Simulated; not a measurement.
Step 2 of the relaxation of N on the C site in 2H silicon carbide, charge +1: positions (Å) and forces (eV/Å). Computed with PBE, PAW (plane waves to 420 eV). 2×2×2 shifted k-points, no spin polarisation. The relaxation began from host sites, with small random moves. Other starts of this defect can end lower.

```
96
Lattice="9.2765 0.0000 0.0000 0.0000 10.7116 0.0000 0.0000 0.0000 10.1479" Properties=species:S:1:pos:R:3:forces:R:3 pbc="T T T"
Si     0.0072     1.7762     0.0019    0.0536    0.2190   -0.6281
Si     0.0477     3.5942     2.5355   -1.2455   -0.0461    0.4177
Si     1.5682     0.8723     2.5391    0.3899    0.4027    0.4385
Si     1.5726     4.4766    -0.0142   -0.4623   -0.1577    0.1215
N      0.0206     1.7839     1.9052   -0.1540   -0.0236    0.1296
C      0.0278     3.5543     4.4485   -0.5517   -0.0559   -0.4473
C      1.5517     0.9090     4.4501   -0.3758   -0.3669   -0.4121
C      1.5324     4.4333     1.9027    0.9002    0.3348   -0.2028
Si     0.0109     1.7857     5.0914    0.0064    0.0052    0.3261
Si     0.0061     3.5720     7.6343   -0.0572   -0.0557   -0.4628
Si     1.5520     0.8882     7.6169    0.1164    0.1183    0.1253
Si     1.5409     4.4567     5.0724    0.4962    0.1211    0.2890
C      0.0010     1.7802     7.0170    0.0047    0.0351   -0.3559
C     -0.0029     3.5765     9.5201    0.2166   -0.3239    0.7434
C      1.5868     0.8806     9.5674   -1.2119    0.3936   -0.6237
C      1.5423     4.4620     6.9860    0.0479   -0.0764   -0.0740
Si     0.0082     7.1377    -0.0057    0.0001    0.0834    0.0796
Si     0.0175     8.9075     2.5563   -0.2587    0.1579   -0.3090
Si     1.5470     6.2452     2.5420    0.0452   -0.0387    0.0521
Si     1.5705     9.8304    -0.0113   -0.2606   -0.7680    0.4422
C      0.0015     7.1251     1.9078    0.1147    0.1984   -0.0812
C      0.0076     8.9178     4.4472    0.0123    0.1602    0.1430
C      1.5483     6.2364     4.4521    0.0699    0.1082   -0.2068
C      1.5529     9.8423     1.9279   -0.3948   -0.2870   -0.5793
Si     0.0082     7.1347     5.0732   -0.0609   -0.0669    0.1064
Si     0.0021     8.9307     7.6141    0.0261   -0.1357   -0.0108
Si     1.5541     6.2470     7.6059   -0.0850    0.0719    0.0352
Si     1.5507     9.8178     5.0879    0.0834   -0.0757   -0.1188
C      0.0085     7.1431     6.9788   -0.0249    0.0597    0.0129
C      0.0126     8.9268     9.5202    0.0044    0.1785    0.1357
C      1.5505     6.2503     9.5157    0.1440    0.0496    0.0062
C      1.5529     9.8232     6.9965   -0.0316   -0.0345   -0.1326
Si     3.0794     1.7803    -0.0204    1.1191    0.4579    0.5328
Si     3.1115     3.5661     2.5574   -0.1504    0.3216   -0.2049
Si     4.6276     0.9070     2.5279    0.5089   -0.4667    0.3187
Si     4.6390     4.4645    -0.0042   -0.0210    0.1705    0.0567
C      3.1074     1.7930     1.9184   -0.7653    0.0136   -0.4932
C      3.1007     3.5693     4.4504   -0.1053   -0.0303    0.0478
C      4.6424     0.9026     4.4377   -0.0241   -0.1827    0.0260
C      4.6297     4.4845     1.9031    0.2799   -0.3966    0.1199
Si     3.0883     1.7776     5.0723    0.4047    0.3681    0.1793
Si     3.0948     3.5704     7.5998    0.0136    0.0646    0.1202
Si     4.6486     0.8862     7.6067   -0.1135    0.0308    0.0200
Si     4.6433     4.4674     5.0721    0.0091    0.0347    0.1272
C      3.0990     1.7843     6.9826   -0.1113   -0.1040    0.0247
C      3.0961     3.5760     9.5179    0.0098   -0.2743   -0.1713
C      4.6438     0.8813     9.5102   -0.0007    0.3827    0.2109
C      4.6415     4.4619     6.9837    0.0736    0.0100   -0.1136
Si     3.1016     7.1462    -0.0023   -0.1071   -0.0403    0.0103
Si     3.0908     8.9380     2.5344    0.2849   -0.0927    0.2311
Si     4.6403     6.2609     2.5384    0.0002    0.0325    0.0468
Si     4.6470     9.8186    -0.0014   -0.0206   -0.0820   -0.0061
C      3.0884     7.1562     1.9091   -0.0527   -0.2060   -0.0989
C      3.0981     8.9243     4.4391   -0.0912    0.1225    0.1102
C      4.6427     6.2515     4.4425    0.0515    0.0212    0.0117
C      4.6412     9.8253     1.9061    0.0591    0.0318   -0.0018
Si     3.0973     7.1404     5.0743   -0.0145   -0.0519   -0.0155
Si     3.1021     8.9203     7.6087    0.0248    0.0874    0.0132
Si     4.6458     6.2505     7.6066   -0.0712    0.0018    0.0000
Si     4.6451     9.8181     5.0703   -0.0362    0.0783   -0.0161
C      3.0928     7.1412     6.9783    0.1188   -0.0277    0.0159
C      3.1005     8.9280     9.5166    0.0560    0.0149    0.0043
C      4.6421     6.2514     9.5135   -0.0278   -0.1021    0.0298
C      4.6433     9.8231     6.9739    0.0463   -0.1435    0.0617
Si     6.1776     1.8111     0.0077    0.0477   -0.4718   -0.2934
Si     6.1863     3.5597     2.5502   -0.1858    0.7759   -0.0497
Si     7.7156     0.8723     2.5825   -0.2969    0.1972   -1.0344
Si     7.7132     4.4689    -0.0153    0.3306    0.2592    0.2569
C      6.1912     1.8143     1.9045    0.3734   -0.6275    0.1381
C      6.1931     3.5712     4.4465   -0.0486   -0.0560    0.1123
C      7.7585     0.8992     4.4189   -0.2177    0.0203    0.7909
C      7.7304     4.4613     1.9153    0.4133   -0.8384   -0.3430
Si     6.1769     1.7928     5.0836    0.2605   -0.0819   -0.0959
Si     6.1890     3.5665     7.6080   -0.0518    0.1186   -0.0284
Si     7.7281     0.8909     7.6466    0.1664    0.0033   -0.6221
Si     7.7306     4.4640     5.0872    0.2042   -0.0316   -0.2271
C      6.1963     1.7780     6.9911   -0.0309    0.0710   -0.1102
C      6.1852     3.5746     9.5156   -0.1105    0.0283   -0.0508
C      7.7365     0.8952     9.5244    0.0141   -0.0406    0.8870
C      7.7397     4.4607     6.9849   -0.0225   -0.0196    0.1037
Si     6.1821     7.1403    -0.0028    0.0946   -0.0601    0.0274
Si     6.1855     8.9175     2.5369    0.0688    0.2651    0.0600
Si     7.7422     6.2216     2.5300   -0.1766    0.6186    0.3147
Si     7.7328     9.8017     0.0163   -0.0044    0.1370   -0.5676
C      6.1957     7.1415     1.9075    0.0383   -0.1269   -0.0732
C      6.1970     8.9340     4.4454   -0.0699   -0.0933   -0.1185
C      7.7411     6.2418     4.4395   -0.0738    0.0067    0.0551
C      7.7459     9.8388     1.8934    0.1817   -0.1703    0.6024
Si     6.1932     7.1446     5.0748   -0.0141   -0.1025   -0.1048
Si     6.1942     8.9267     7.6083   -0.2062   -0.0344    0.0237
Si     7.7384     6.2545     7.6053   -0.0758    0.0233   -0.0514
Si     7.7363     9.8115     5.0788    0.1187    0.0893    0.0010
C      6.1864     7.1458     6.9741    0.1260   -0.0610    0.0654
C      6.1806     8.9122     9.5182    0.2189    0.3230    0.0235
C      7.7360     6.2671     9.5067   -0.0825   -0.3623    0.1683
C      7.7320     9.8280     6.9870    0.1058    0.0122   -0.0169
```

The cell's energy here lies 0.35 eV above the relaxed end, reached after 5 steps.
